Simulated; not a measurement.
Step 2 of the relaxation of B interstitial in bcc Nb, charge 0: positions (Å) and forces (eV/Å). Method: PBE, PAW (plane waves to 420 eV). 4×4×4 shifted k-points, no spin polarisation. The relaxation began from host sites. No random moves were made, so the site's symmetry is held. Other starts of this defect can end lower.

```
55
Lattice="9.9327 0.0000 0.0000 0.0000 9.9327 0.0000 0.0000 0.0000 9.9327" Properties=species:S:1:pos:R:3:forces:R:3 pbc="T T T"
Nb    -0.0069    -0.0069     0.0000    0.2727    0.2727    0.0000
Nb     1.6554     1.6554     1.8504    0.0000    0.0000    6.6883
Nb    -0.0245    -0.0245     3.3322   -0.1010   -0.1010    0.0709
Nb     1.6554     1.6554     4.9663    0.0000    0.0000    0.0000
Nb    -0.0245    -0.0245     6.6005   -0.1010   -0.1010   -0.0709
Nb     1.6554     1.6554     8.0823    0.0000    0.0000   -6.6883
Nb    -0.0069     3.3178     0.0000    0.2727   -0.2727    0.0000
Nb     1.6554     4.9825     1.6613    0.0000   -0.0109   -0.0297
Nb    -0.0245     3.3354     3.3322   -0.1010    0.1010    0.0709
Nb     1.6554     4.9702     4.9663    0.0000    0.0451    0.0000
Nb    -0.0245     3.3354     6.6005   -0.1010    0.1010   -0.0709
Nb     1.6554     4.9825     8.2714    0.0000   -0.0109    0.0297
Nb    -0.0029     6.6218     0.0000   -0.0456    0.0000    0.0000
Nb     1.6554     8.2611     1.6613    0.0000    0.0109   -0.0297
Nb    -0.0013     6.6218     3.3124    0.0693    0.0000   -0.0274
Nb     1.6554     8.2733     4.9663    0.0000   -0.0451    0.0000
Nb    -0.0013     6.6218     6.6203    0.0693    0.0000    0.0274
Nb     1.6554     8.2611     8.2714    0.0000    0.0109    0.0297
Nb     3.3178    -0.0069     0.0000   -0.2727    0.2727    0.0000
Nb     4.9825     1.6554     1.6613   -0.0109    0.0000   -0.0297
Nb     3.3354    -0.0245     3.3322    0.1010   -0.1010    0.0709
Nb     4.9702     1.6554     4.9663    0.0451    0.0000    0.0000
Nb     3.3354    -0.0245     6.6005    0.1010   -0.1010   -0.0709
Nb     4.9825     1.6554     8.2714   -0.0109    0.0000    0.0297
Nb     3.3178     3.3178     0.0000   -0.2727   -0.2727    0.0000
Nb     4.9708     4.9708     1.6613    0.0449    0.0449   -0.0072
Nb     3.3354     3.3354     3.3322    0.1010    0.1010    0.0709
Nb     4.9670     4.9670     4.9663   -0.0483   -0.0483    0.0000
Nb     3.3354     3.3354     6.6005    0.1010    0.1010   -0.0709
Nb     4.9708     4.9708     8.2714    0.0449    0.0449    0.0072
Nb     3.3138     6.6218     0.0000    0.0456    0.0000    0.0000
Nb     4.9708     8.2728     1.6613    0.0449   -0.0449   -0.0072
Nb     3.3122     6.6218     3.3124   -0.0693    0.0000   -0.0274
Nb     4.9670     8.2766     4.9663   -0.0483    0.0483    0.0000
Nb     3.3122     6.6218     6.6203   -0.0693    0.0000    0.0274
Nb     4.9708     8.2728     8.2714    0.0449   -0.0449    0.0072
Nb     6.6218    -0.0029     0.0000    0.0000   -0.0456    0.0000
Nb     8.2611     1.6554     1.6613    0.0109    0.0000   -0.0297
Nb     6.6218    -0.0013     3.3124    0.0000    0.0693   -0.0274
Nb     8.2733     1.6554     4.9663   -0.0451    0.0000    0.0000
Nb     6.6218    -0.0013     6.6203    0.0000    0.0693    0.0274
Nb     8.2611     1.6554     8.2714    0.0109    0.0000    0.0297
Nb     6.6218     3.3138     0.0000    0.0000    0.0456    0.0000
Nb     8.2728     4.9708     1.6613   -0.0449    0.0449   -0.0072
Nb     6.6218     3.3122     3.3124    0.0000   -0.0693   -0.0274
Nb     8.2766     4.9670     4.9663    0.0483   -0.0483    0.0000
Nb     6.6218     3.3122     6.6203    0.0000   -0.0693    0.0274
Nb     8.2728     4.9708     8.2714   -0.0449    0.0449    0.0072
Nb     6.6218     6.6218     0.0000    0.0000    0.0000    0.0000
Nb     8.2728     8.2728     1.6613   -0.0449   -0.0449   -0.0072
Nb     6.6218     6.6218     3.3092    0.0000    0.0000   -0.0975
Nb     8.2766     8.2766     4.9663    0.0483    0.0483    0.0000
Nb     6.6218     6.6218     6.6235    0.0000    0.0000    0.0975
Nb     8.2728     8.2728     8.2714   -0.0449   -0.0449    0.0072
B      1.6554     1.6554     0.0000    0.0000    0.0000    0.0000
```

The cell's energy here lies 1.65 eV above the relaxed end, reached after 5 steps.
